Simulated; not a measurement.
# A self-consistent single point of Rb3Ge (I4/mmm, 4 atoms in the cell) with the unnamed code

Method of the run: LDA (PW92), PAW files made with PBE (plane waves; the unnamed code).

This input was run:

Unnamed-code input:
```yaml
crystal:
  lattice:
    - [-3.149427, 3.149427, 4.863513]
    - [3.149427, -3.149427, 4.863513]
    - [3.149427, 3.149427, -4.863513]
  atoms:
    - { symbol: Rb, position: [0.750000, 0.250000, 0.500000] }
    - { symbol: Rb, position: [0.250000, 0.750000, 0.500000] }
    - { symbol: Rb, position: [0.500000, 0.500000, 0.000000] }
    - { symbol: Ge, position: [0.000000, 0.000000, 0.000000] }
basis:
  ecutwfc: 420.0 eV
kpoints:
  mp_grid: { grid: [6, 6, 6] }
hamiltonian:
  xc: lda
  pseudopotentials: { paw: { folder: ./paw }, kind: paw }
scf:
  occupations: { method: fermi_dirac, width: 0.05 eV }
output:
  forces: true
  eigenvalues: true
  stress: true
```

Output, abridged:

```
WARN dft: RAYON_NUM_THREADS=1 ignored (pool sized by the plan → 1); use --threads N
Pseudopotentials: kind: paw
Pseudopotential: Rb, paw, valence charge 9
Pseudopotential: Ge, paw, valence charge 14
Crystal: 4 atoms, lattice volume = 192.963 Å³
Basis set: ecut = 420 eV, 3777 PW (Γ)
Bands: 25, of which v1, the nominal top of the filled ones, is band 21 counted from 1 (20 counted from 0)
Symmetry: 16 space group operations
Space group: I4/mmm (ITA 139), of the structure as read, at distance tolerance 5.8e-5 Å
k-points: 30 of 216
PAW frozen core: Rb, regenerated for the run's functional, and the local potential with it
PAW frozen core: Ge, regenerated for the run's functional, and the local potential with it
Initial density: superposition of atomic densities (chi_scale 0.1, normalization cell, long waves kept (reshape's long-wave potential 0.00 eV rms))
Initial wavefunctions: pseudopotential atomic-orbital guess
Eigensolver: davidson
Functional: x = slater, c = lda
SCF iter   1: F=—  HF=-13728.557915 eV  |F-HF|=—  |Δ(HF+E_count)|=         —  Δρ=3.07e-2  dr2=3.66e0  ethr=3.10e-3  ⟨swp⟩=6.4  Hψ=3833  notcnv=0
all-band conjugate gradients solve this SCF's bands
preconditioner: auto → Kerker (q_TF=auto, 2.108 Å⁻¹)
SCF iter   2: F=—  HF=-13727.548849 eV  |F-HF|=—  |Δ(HF+E_count)|=    1.01e0  Δρ=1.30e-2  dr2=6.99e-1  ethr=3.10e-3  ⟨swp⟩=2.9  Hψ=1713  notcnv=0
SCF iter   3: F=—  HF=-13727.289589 eV  |F-HF|=—  |Δ(HF+E_count)|=   2.59e-1  Δρ=5.40e-3  dr2=8.00e-2  ethr=1.71e-3  ⟨swp⟩=2.8  Hψ=1439  notcnv=0
SCF iter   4: F=—  HF=-13727.266582 eV  |F-HF|=—  |Δ(HF+E_count)|=   2.30e-2  Δρ=1.70e-3  dr2=1.55e-2  ethr=1.95e-4  ⟨swp⟩=3.0  Hψ=1498  notcnv=0
SCF iter   5: F=—  HF=-13727.267540 eV  |F-HF|=—  |Δ(HF+E_count)|=   9.58e-4  Δρ=6.68e-4  dr2=1.95e-3  ethr=3.78e-5  ⟨swp⟩=2.1  Hψ=1293  notcnv=0
SCF iter   6: F=—  HF=-13727.267059 eV  |F-HF|=—  |Δ(HF+E_count)|=   4.81e-4  Δρ=2.32e-4  dr2=2.94e-4  ethr=4.76e-6  ⟨swp⟩=2.1  Hψ=1077  notcnv=0
SCF iter   7: F=—  HF=-13727.266989 eV  |F-HF|=—  |Δ(HF+E_count)|=   6.93e-5  Δρ=7.37e-5  dr2=3.46e-5  ethr=7.17e-7  ⟨swp⟩=2.0  Hψ=836  notcnv=0
SCF iter   8: F=—  HF=-13727.267061 eV  |F-HF|=—  |Δ(HF+E_count)|=   7.18e-5  Δρ=3.25e-5  dr2=6.69e-6  ethr=8.45e-8  ⟨swp⟩=2.1  Hψ=1281  notcnv=0
SCF iter   9: F=—  HF=-13727.267059 eV  |F-HF|=—  |Δ(HF+E_count)|=   1.80e-6  Δρ=7.17e-6  dr2=2.17e-7  ethr=1.63e-8  ⟨swp⟩=2.6  Hψ=1216  notcnv=0
SCF iter  10: F=-13727.267059 eV  HF=-13727.267059 eV  |F-HF|=6.68e-9  |Δ(HF+E_count)|=   3.67e-8  Δρ=2.88e-6  dr2=3.15e-8  ethr=2.44e-10  ⟨swp⟩=7.3  Hψ=3810  notcnv=0
SCF 1 converged in 10 iterations: F = -13727.267059 eV  dr2 = 3.15e-8
SCF converged after 10 iterations
Free energy (F): -13727.267059 eV
Harris-Foulkes:  -13727.267059 eV  (|F-HF|=6.68e-9)
Internal energy: -13727.191965 eV  (E = F + TS)
E sigma→0 (E₀):  -13727.229512 eV
Entropy (-TS):   -0.075095 eV (-18.774 meV/atom)
Fermi energy:    3.876311 eV
--- Per-component energies (eV) ---
  E_band       = -486.366866
  E_kinetic    = 630.619480
  E_local      = -4453.477756  (includes V_loc(G=0)·N_el)
  E_nonlocal   = 793.926147
  E_hartree    = 1703.373959
  E_xc         = -435.282382
  E_vxc        = -446.497114  (∫ρ·V_xc dr)
  E_paw        = -9514.212297  (= ΣΔE_a)
  E_vpaw       = -417.680319  (= ΣTr[D̂ρ^β])
  E_aug_tail   = -0.000049  (compensation charges beyond the density's cutoff)
  E_ewald      = -2454.861169
  E_core_change = 2.722103  (= ΣΔE_core)
  E_smearing   = -0.075095  (= −TS)
  E_closure    = 0.000000  (closes the sum)
  Σ components = -13727.267059   (vs F -13727.267059, Δ=0.00e0)
--- Forces (eV/Å), atoms counted from 1 ---
  atom   1  Rb    -0.00000000     0.00000000     0.00000000
   [... zero for the other atoms too ...]
  max |Σ_I F_I| component: 9.74e-31 eV/Å
--- Stress (GPa, compression-positive) ---
       -1.454233       0.000000       0.000000
        0.000000      -1.454233       0.000000
        0.000000      -0.000000      -1.493645
  P = ⅓ Tr σ = -1.4674 GPa (-14.674 kbar)
  The stress holds the Pulay correction. Without it, at fixed plane waves, as pw.x and ABINIT print it: P = -1.4699 GPa
--- Band table (eV; the first three rows and the last of 30) ---
  k-point 0: bands = ["-24.7822", "-24.0907", "-24.0757", "-19.9896", "-19.9888", "-19.9833", "-19.9833", "-19.9796", "-8.9626", "-8.8848", "-8.8848", "-8.2881", "-8.2881", "-8.2043", "-8.1185", "-8.1067", "-8.1067", "-3.0468", "3.4175", "3.8519", [...]
  k-point 1: bands = ["-24.7816", "-24.0894", "-24.0775", "-19.9896", "-19.9888", "-19.9833", "-19.9833", "-19.9796", "-8.9721", "-8.8979", "-8.8808", "-8.2772", "-8.2449", "-8.1939", "-8.1642", "-8.1201", "-8.1038", "-3.0036", "2.9477", "3.8795", [...]
  k-point 2: bands = ["-24.7804", "-24.0869", "-24.0813", "-19.9896", "-19.9888", "-19.9833", "-19.9832", "-19.9796", "-8.9915", "-8.9237", "-8.8706", "-8.2772", "-8.2470", "-8.1658", "-8.1565", "-8.1315", "-8.1061", "-2.9348", "2.8128", "3.9148", [...]
  k-point 29: bands = ["-24.7799", "-24.0909", "-24.0780", "-19.9896", "-19.9888", "-19.9833", "-19.9833", "-19.9796", "-8.9306", "-8.9306", "-8.9265", "-8.2635", "-8.2168", "-8.2168", "-8.1291", "-8.1291", "-8.1252", "-2.9108", "2.8091", "4.0445", [...]
```

The run converged in 10 iterations.

The starting cell comes from a database of computed structures (which also holds hypothetical and non-ambient phases and stackings), without a prior relaxation at this level. Its lattice was rescaled by a random factor within 2.5 % of one. The unnamed code's pressure includes its estimate of the finite-basis (Pulay) stress.
